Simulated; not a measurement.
Start of a relaxation of fcc Al (1 1 1) on wurtzite CdS (0 0 1) (film strained to the substrate, faces as cut), prepared with a machine-learned potential:

```xyz
52
Lattice="7.2682 0.0000 0.0028 3.6341 6.2945 0.0051 2.7344 2.9857 23.9794" Properties=species:S:1:pos:R:3 pbc="T T T"
Cd     6.0968     2.0886     2.2845
Cd     6.0048     6.2724     2.3630
Cd     9.8275     4.2542     2.4043
Cd     8.4586     2.1088     5.7987
Cd     8.4833     6.3223     5.7875
Cd     4.8630     4.1848     5.8118
S      6.0568     2.1098     4.8411
S      6.0444     6.3005     4.9048
S      9.7028     4.2095     4.9295
S      8.5654     2.1973     1.4743
S      8.4252     6.2386     1.4806
S      4.9480     4.1678     1.2285
Cd     6.0455     2.0935     9.2175
Cd     6.0562     6.2984     9.1594
Cd     9.6792     4.2049     9.2590
Cd     8.4334     2.0323    12.5618
Cd     8.4175     6.3174    12.7109
Cd     4.8339     4.1772    12.6503
S      6.0135     2.0722    11.8030
S      6.0464     6.2511    11.7649
S      9.6391     4.1944    11.8914
S      8.4703     2.1200     8.3772
S      8.4889     6.2911     8.3626
S      4.8254     4.1884     8.3849
Al     6.2604     7.7251    15.2559
Al     7.2627     2.3474    15.3497
Al     4.6538     3.2205    15.3329
Al     9.3387     4.1456    15.0837
Al     6.7525     5.0373    15.3228
Al     4.1515     5.9681    15.2796
Al     8.8574     6.8365    15.4820
Al     8.3057     5.3334    17.7720
Al     5.7032     6.2551    17.7036
Al    10.4136     7.1324    17.9007
Al     7.7624     8.0397    17.7971
Al     8.8247     2.6485    17.6214
Al     6.2043     3.5263    17.6985
Al     3.5894     4.4536    17.6102
Al     3.0415     2.9254    20.1266
Al     7.7582     3.8148    20.0700
Al     5.1235     4.7613    19.9968
Al     9.8347     5.6550    20.3586
Al     7.2194     6.5579    20.1902
Al    11.8721     7.4289    20.6028
Al     9.3309     8.3269    20.2170
Al     8.7604     6.8432    22.9298
Al     6.1595     7.7067    22.8221
Al    10.8325     8.6649    23.1995
Al     4.6117     3.2337    22.4002
Al     9.2418     4.1182    22.5293
Al     6.6277     5.0046    22.3796
Al    11.3442     5.8609    23.2029
```

These are PBE (plane waves to 420 eV, PAW) values and carry that method's errors. Spin–orbit coupling is left out; the runs are not spin-polarised. Its k-point mesh 4×4×1, Fermi–Dirac width 0.05 eV.

Held fixed: cell quantities a, b, gamma; free forces relaxed under 0.04 eV/Å.

**Question.** What does it relax into, and how much energy is released?

**Answer.** The energy falls by 0.615 eV, and the end has space group P1.

```xyz
52
Lattice="7.2669 0.0012 0.1384 3.6346 6.2941 -0.0422 3.1816 2.5471 24.5111" Properties=species:S:1:pos:R:3 pbc="T T T"
Cd     6.2377     2.0287     2.6005
Cd     6.2190     6.2622     2.5293
Cd     9.8681     4.1592     2.6240
Cd     8.5884     2.1186     6.0682
Cd     8.5843     6.2972     5.9934
Cd     4.9618     4.2005     5.9556
S      6.1828     2.0778     5.1383
S      6.1741     6.2973     5.0668
S      9.8267     4.1955     5.1645
S      8.6622     2.0885     1.7073
S      8.6244     6.2012     1.6354
S      5.0896     4.1118     1.6290
Cd     6.0990     2.1772     9.4406
Cd     6.0981     6.3662     9.3621
Cd     9.7322     4.2750     9.4742
Cd     8.4856     2.2871    12.9870
Cd     8.4094     6.4728    12.9250
Cd     4.8293     4.3192    12.9139
S      6.0659     2.2356    11.9886
S      6.0286     6.4217    11.9135
S      9.6834     4.3677    12.0232
S      8.5398     2.1616     8.6112
S      8.5373     6.3561     8.5358
S      4.9038     4.2543     8.4982
Al     6.6757     7.1867    15.4651
Al     7.7000     1.7975    15.6813
Al     5.1092     2.7077    15.5376
Al     9.7737     3.5872    15.5922
Al     7.1841     4.5047    15.8861
Al     4.5929     5.3942    15.5621
Al     9.2622     6.2904    15.6412
Al     8.7175     4.8267    18.3178
Al     6.0917     5.7592    18.2676
Al    10.7703     6.6336    18.2683
Al     8.1803     7.5081    17.9735
Al     9.1960     2.1382    18.0537
Al     6.5913     3.0287    18.3014
Al     4.0407     3.9486    17.9241
Al     3.4521     2.4720    20.5378
Al     8.1316     3.3546    20.7091
Al     5.5024     4.2728    20.6689
Al    10.2080     5.1884    20.7991
Al     7.6140     6.0862    20.6746
Al    12.2525     6.9781    20.7792
Al     9.6823     7.8509    20.6801
Al     9.0193     6.4072    23.8642
Al     6.4575     7.2452    22.9820
Al    11.2612     8.2071    23.8402
Al     5.0113     2.7003    23.0326
Al     9.6611     3.7236    23.1049
Al     7.0474     4.5587    23.0336
Al    11.7028     5.3690    23.9014
```
